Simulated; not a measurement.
Base system: SiS$_{2}$ (space group I-42d, No. 122).

```yaml
crystal:
  lattice:
    - [-2.82540, 2.82540, 4.35953]
    - [2.82540, -2.82540, 4.35953]
    - [2.82540, 2.82540, -4.35953]
  atoms:
    - { symbol: Si, position: [0.75000, 0.25000, 0.50000] }
    - { symbol: Si, position: [0.00000, 0.00000, 0.00000] }
    - { symbol: S, position: [0.08871, 0.12500, 0.46371] }
    - { symbol: S, position: [0.87500, 0.33871, 0.96371] }
    - { symbol: S, position: [0.66129, 0.62500, 0.53629] }
    - { symbol: S, position: [0.37500, 0.91129, 0.03629] }
```

Cartesian axes are those of the cell as printed.

Level of theory: DFT with PBE, PAW potentials and a 420 eV plane-wave cutoff, no spin-orbit coupling.

Now apply this change: uniaxial strain ε_yy = +0.69 %, all other strain components held at zero; the atoms relax in the strained cell.

### Question
Predict the stress tensor and what it implies for the stiffness.

### Answer
Stress of the strained cell less that of the base (GPa, compression positive):
```
   0.02    0.00    0.00
   0.00   -0.34    0.00
   0.00    0.00   -0.15
```

Then −Δσ_ii/ε with ε = 0.0069 gives relaxed-ion elastic constants: C22 ≈ 49 GPa.

No phonon test of stability was made.
